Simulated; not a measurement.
Consider a 20-atom supercell of Al2O3 in the corundum structure (space group R-3c, No. 167; a = 4.7732 Å, c = 13.0134 Å (hexagonal axes)) at its relaxed geometry.

Level of theory: PBEsol (PAW, scalar-relativistic without spin-orbit coupling), earlier PAW set.

Base values:

The gap of the supercell is 6.04 eV and the pressure is 0.0 GPa.

Now apply this change: a neutral O on a Al site (antisite), atoms relaxed at fixed cell, starting from a slightly rattled geometry.

Tabulated Pauling electronegativity and covalent radius: Al 1.61, 1.21 Å; O 3.44, 0.66 Å.

Estimate the effect on the gap of the supercell.

The gap of the supercell decreases by 5.83 eV, from 6.04 eV to 0.21 eV.

How does this affect the total moment of the cell?

The total moment of the cell comes out as 1.0 μB.

Estimate the effect on the pressure.

The pressure goes from zero to 6.9 GPa.

Pristine corundum is non-magnetic; other spin states of the defect cell were not ruled out. In so small a cell the defect repeats every few ångströms: this is an ordered compound, not a dilute defect. The O placed on the Al site ends bonded to a neighbouring O, 1.25 Å away. The defect cell is spin-polarised and ends with 1.0 μB.
